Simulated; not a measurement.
A (5,5) silicon nanotube, off equilibrium:

```xyz
20
Lattice="22.0000 0.0000 0.0000 0.0000 22.5000 0.0000 0.0000 0.0000 3.8700" Properties=species:S:1:pos:R:3 pbc="T T T"
Si    16.0023    12.3133     1.9350
Si    16.0739    13.5091     3.8700
Si    14.4220    15.0505     3.8700
Si    13.7770    16.0600     1.9350
Si    11.5346    16.3361     1.9350
Si    10.4194    16.7737     3.8700
Si     8.4429    15.6790     0.0000
Si     7.2836    15.3775     1.9350
Si     6.3280    13.3301     1.9350
Si     5.5673    12.4048     3.8700
Si     5.9977    10.1867     3.8700
Si     5.9261     8.9909     1.9350
Si     7.5780     7.4495     1.9350
Si     8.2230     6.4400     3.8700
Si    10.4654     6.1639     3.8700
Si    11.5806     5.7263     1.9350
Si    13.5571     6.8210     1.9350
Si    14.7164     7.1225     3.8700
Si    15.6720     9.1699     3.8700
Si    16.4327    10.0952     1.9350
```

These are PBE (plane waves to 420 eV, PAW) values and carry that method's errors. Mesh 1×1×18. No spin polarisation. One-dimensional cell, images about 11 Å apart. A hypothetical model, rolled from the flat sheet. Fermi–Dirac width 0.05 eV.

Q: What forces act on the atoms (eV/Å, in the order given)?

A: 
```csv
atom,Fx,Fy,Fz
Si1,-0.165,0.003,0.000
Si2,0.250,0.073,0.000
Si3,-0.136,-0.094,0.000
Si4,0.159,0.207,0.000
Si5,-0.054,-0.156,0.000
Si6,0.007,0.261,0.000
Si7,0.048,-0.158,0.000
Si8,-0.147,0.215,0.000
Si9,0.132,-0.100,0.000
Si10,-0.246,0.088,0.000
Si11,0.165,-0.003,0.000
Si12,-0.250,-0.073,0.000
Si13,0.136,0.094,0.000
Si14,-0.159,-0.207,0.000
Si15,0.054,0.156,0.000
Si16,-0.007,-0.261,0.000
Si17,-0.048,0.158,0.000
Si18,0.147,-0.215,0.000
Si19,-0.132,0.100,0.000
Si20,0.246,-0.088,0.000
```
